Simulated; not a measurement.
Consider P in the black-P type structure (space group Cmce, No. 64; a = 3.3499 Å, b = 9.8982 Å, c = 3.8267 Å). At this level the cell collapses on relaxing (c from 4.38 to 3.83 Å) and has no gap, whereas real black phosphorus is a semiconductor.

The other end (x = 1) is B (space group Cmce, No. 64): 6.20 Å³/atom, gap zero; this end is a hypothetical structure, not a known phase of boron.

The values are results of plane-wave PAW DFT at the PBEsol-D3(BJ) level (unnamed code 420 eV), scalar-relativistic without spin-orbit coupling, not measurements.

Base values:

- Shortest interatomic distance = 2.234 Å

Perturbation: a fraction x = 0.75 of the P sites is given to B, ordered in a cell of 8 atoms (starting symmetry Pma2) and fully relaxed.

Starting cell:

```xyz
8
Lattice="-2.7332 0.0000 0.0000 0.0000 0.0000 -3.1222 0.0000 -8.0760 0.0000" Properties=species:S:1:pos:R:3 pbc="T T T"
B     -1.3666    -3.1401    -2.9448
P      0.0000    -7.1781    -2.9448
B     -1.3666    -4.9359    -0.1774
B      0.0000    -0.8979    -0.1774
P     -1.3666    -7.1781    -1.7385
B      0.0000    -3.1401    -1.7385
B     -1.3666    -0.8979    -1.3837
B      0.0000    -4.9359    -1.3837
```

Task: Predict the new mixing energy.

Result: The mixing energy amounts to +0.35 eV/atom (to 0.01 eV only: unlike meshes or grids).

Task: What does the calculation give for the shortest interatomic distance after the change?

Result: The shortest interatomic distance drops by 0.586 Å (2.234 Å → 1.648 Å).

These are small ordered cells, not random alloys; other orderings at the same x differ. No symmetry-breaking start was tried, so stability is untested. B changed shape or symmetry markedly on relaxing and may have left the parent's structure type.
